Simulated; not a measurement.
Consider this model of liquid or glassy (it is in mid-quench) titania (Ti₂₄O₄₈). The frame is taken from the quench, at a set temperature of 1170 K (mean kinetic temperature of the ramp that ends there 1310 K), run with the CHGNet potential and a short-range wall. O atoms were pushed apart under 1.9 Å during the dynamics, to hinder bonds among them. The volume is set by the preparation, not predicted. It is a model cell: composition and starting density were chosen by hand, and all elements were melted together. The stretch lasted under a few ps.

```
TiO2
1.0
    9.83280     0.00000     0.00000
    0.00000     9.83280     0.00000
    0.00000     0.00000     9.83280
Ti O
24 48
Cartesian
  5.88155   1.45892   4.27059
  3.77911   3.60122   3.02177
  1.88938   5.73663   4.09640
  9.46642   3.78581   5.89691
  7.88266   0.75810   1.74806
  0.73807   8.65272   2.73544
  9.25405   0.65564   7.70607
  2.52539   9.64787   8.00558
  6.52528   7.59163   3.46778
  1.39567   7.16764   9.50153
  3.68450   8.73936   5.00203
  9.78423   4.74201   9.03318
  0.58518   1.65844   0.63212
  7.62607   7.25976   7.65124
  8.63093   9.59416   5.32109
  4.82278   1.41858   7.72957
  7.21037   4.28269   3.14382
  5.90699   4.59821   8.55861
  5.57982   8.69451   9.81605
  3.29343   0.30288   1.92928
  7.98265   6.62204   0.77656
  4.69105   5.59004   5.37689
  2.71738   4.00706   6.96877
  4.17144   5.88049   1.27628
  1.26274   0.92512   8.84742
  7.26860   8.40001   4.88554
  2.01739   3.91316   3.21526
  7.91762   5.20531   9.54183
  8.87142   4.02095   7.48084
  3.30963   0.03392   6.26901
  2.38420   9.22145   3.57016
  6.73730   5.97151   2.02503
  0.68188   6.73740   3.06983
  3.76316   5.59844   3.13101
  4.50773   7.65213   1.33486
  1.91802   8.65680   1.19484
  4.48845   4.61856   7.20331
  6.21025   0.23679   1.17284
  1.65613   5.10429   8.12593
  0.24629   3.43801   0.31976
  6.12741   5.95027   4.43438
  1.08512   5.35130   5.55650
  5.60957   1.41047   6.07583
  0.28178   9.24256   4.39965
  1.40745   2.95437   6.09410
  5.80177   2.65237   8.48303
  5.11555   8.85656   3.82113
  7.20310   7.88143   9.35273
  6.86341   5.80301   7.10161
  3.74490   0.40201   0.01943
  4.14283   1.35388   3.25173
  8.45349   4.47463   4.51850
  8.76027   0.85999   9.69040
  2.30142   1.75654   1.74854
  8.79662   1.79246   6.31283
  7.59090   0.86893   3.96497
  2.45997   6.01334   0.60595
  9.42383   6.93772   8.05617
  4.39905   3.77615   1.26356
  3.55497   4.21211   5.13689
  5.31618   9.23386   8.16728
  0.63869   9.35003   7.00961
  2.50441   7.81582   8.38796
  9.61182   0.33056   1.87645
  5.45825   5.82990   9.71684
  3.19397   2.40894   7.81367
  9.74611   6.22116   0.55997
  5.82599   3.24597   3.81283
  7.73476   2.74721   2.10312
  7.49037   8.07595   2.14379
  7.91791   9.06517   7.13369
  3.56065   6.98183   5.54349
```

Level of theory: PBE, scalar-relativistic without spin-orbit coupling (plane waves to 420 eV, PAW). Sampling: the zone centre alone; Fermi-Dirac width 0.1 eV; no spin polarisation.

### Question
What static pressure (without the ions' kinetic part) does the frame have on this sampling and cutoff?

### Answer
-1.22 GPa

### Question
Which atoms bear the largest forces, and how large is the r.m.s. force component?

### Answer
O70 (4.55 eV/Å along [0.72, 0.58, -0.37]), Ti14 (4.54 eV/Å along [0.97, 0.24, 0.08]), Ti11 (3.98 eV/Å along [-0.23, -0.01, -0.97]), Ti4 (3.93 eV/Å along [0.90, -0.43, -0.09]), O63 (3.92 eV/Å along [0.46, 0.68, -0.57]), Ti5 (3.85 eV/Å along [-0.77, 0.63, -0.11]), O32 (3.71 eV/Å along [0.19, -0.85, 0.49]), Ti23 (3.65 eV/Å along [-0.89, -0.44, -0.05]). The r.m.s. component is 1.32 eV/Å.
